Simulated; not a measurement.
**MoTe₂ (P-6m2, No. 187, 9 atoms in the cell: a slab of three layers with vacuum, not a bulk crystal; start mp-1025576; a measured phase of this formula has another space group)**

Calculation: r²SCAN (plane waves, PAW).

Settings: plane-wave cutoff 560 eV, 12×12×1 k mesh (along the axes of the cell as run), Fermi–Dirac smearing 0.01 eV, no spin polarisation, scalar-relativistic PAW data made under PBE.

Cell (relaxed at this level):

```cif
data_Mo3Te6
_chemical_formula_sum 'Te6 Mo3'
_space_group_name_H-M_alt 'P 1'
_space_group_IT_number 1
_cell_length_a 3.56285
_cell_length_b 3.56285
_cell_length_c 31.62005
_cell_angle_alpha 90.000
_cell_angle_beta 90.000
_cell_angle_gamma 120.000
loop_
_space_group_symop_operation_xyz
  'x, y, z'
loop_
_atom_site_label
_atom_site_type_symbol
_atom_site_fract_x
_atom_site_fract_y
_atom_site_fract_z
_atom_site_occupancy
Te1 Te 0.00000 0.00000 0.94340 1
Te2 Te 0.00000 0.00000 0.05660 1
Te3 Te 0.33333 0.66667 0.71059 1
Te4 Te 0.33333 0.66667 0.28941 1
Te5 Te 0.33333 0.66667 0.17624 1
Te6 Te 0.33333 0.66667 0.82376 1
Mo1 Mo 0.00000 0.00000 0.76714 1
Mo2 Mo 0.00000 0.00000 0.23286 1
Mo3 Mo 0.33333 0.66667 0.00000 1
```

| Quantity | Result |
|---|---|
| band gap | 1.08 eV (on the SCF k mesh) |
| direct gap at Γ | 3.12 eV |

Note: the relaxation could not lower the start's symmetry, so the cell can be a saddle point above a distorted one; the level has no dispersion term, so the spacing of the three layers can rest on weak binding, and the c axis includes the vacuum, so its length is no property of the material.

Spin–orbit coupling is not included; with these elements it can move the gap by several tenths of an eV or more.

Static lattice: no zero-point or thermal effects.

The result took around 8 core-minutes (rough).

A start named mp-… is a Materials Project structure, which need not be a measured phase.

The program is a quantum-chemistry and plane-wave code.
